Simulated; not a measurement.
# Point-defect migration in Li2S (Fm-3m)

Some mobile defects of Li2S (Fm-3m). The numbers are results of PBE, PAW (plane waves to 420 eV), not measurements.

Each figure is the lowest single hop between equivalent sites among the routes that converged and passed our checks, counted from the lowest site run. It need not be the barrier to long-range diffusion, and untried routes may lie lower. The H hop only turns an S–H bond about its S atom, and alone doesn't carry H through the crystal. Climbing-image NEB, static nuclei, fixed cells, no finite-size correction; on the finer meshes named, energies are single points at the band's geometries. Saddle orders were checked for a part of the study's bands only and are not shown. Vacancies start on their lattice site; split forms were not set up. Charge states are imposed.

```
Defect                                                  Route  Hop (Å)  Direction in the unit cell                    Neighbours at the saddle                     Cell
-------------------------  ----------------------------------  -------  --------------------------  ------------------------------------------  -----------------------
interstitial H, charge +1                    H moves farthest     1.88        (0.00, -0.23, -0.23)                   2 Li at 2.01; S at 1.37 Å  96 sites, 2×2×2 shifted
S vacancy, charge +2        a nearby S jumps into the vacancy     3.99         (0.00, -0.49, 0.49)  2 Li at 2.16, 2 Li at 2.61, 2 Li at 2.65 Å  96 sites, 2×2×2 shifted
Li vacancy, charge -1      a nearby Li jumps into the vacancy     2.47         (0.00, 0.00, -0.43)                               2 S at 2.24 Å  96 sites, 2×2×2 shifted
```

Q: Order these hops by barrier, lowest first, with values.

A: interstitial H, charge +1: 0.05 eV; Li vacancy, charge -1: 0.30 eV; S vacancy, charge +2: 1.97 eV. Gaps under about 0.1 eV are within the calculation's error.
